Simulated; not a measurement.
A structure of GaN 3C slid on a shuffle plane (in a parent form that need not be the stable one) off equilibrium:

```xyz
12
Lattice="3.2163 0.0000 0.0000 -1.6081 2.7854 0.0000 0.9649 0.0000 15.7564" Properties=species:S:1:pos:R:3 pbc="T T T"
Ga     0.0000     0.0000     0.0000
N      0.0000     0.0000     1.9696
Ga     0.0000     1.8569     2.6261
N      0.0000     1.8569     4.5956
Ga     0.0000     3.7138     5.2522
N      0.0000     3.7138     7.2217
Ga     0.0000     0.0000     7.8782
N      0.0000     0.0000     9.8478
Ga     0.0000     1.8569    10.5043
N      0.0000     1.8569    12.4739
Ga     0.0000     3.7138    13.1304
N      0.9649     3.7138    15.0999
```

Method: PBE (plane waves to 420 eV, PAW). Spin–orbit coupling is left out. Its k-point mesh 9×9×2, Fermi–Dirac width 0.01 eV.

### Question
What forces act on the atoms (eV/Å, in the order given)?

### Answer
| atom | Fx | Fy | Fz |
|---|---|---|---|
| Ga1 | -0.022 | -0.303 | 0.282 |
| N2 | -0.095 | 0.010 | 0.142 |
| Ga3 | 0.018 | 0.002 | -0.108 |
| N4 | -0.008 | 0.001 | 0.099 |
| Ga5 | 0.002 | 0.000 | -0.097 |
| N6 | 0.001 | 0.001 | 0.097 |
| Ga7 | 0.005 | 0.001 | -0.099 |
| N8 | 0.027 | 0.006 | 0.079 |
| Ga9 | 0.045 | 0.049 | -0.155 |
| N10 | 0.225 | 0.259 | -0.151 |
| Ga11 | 1.022 | 0.075 | 0.448 |
| N12 | -1.220 | -0.101 | -0.537 |
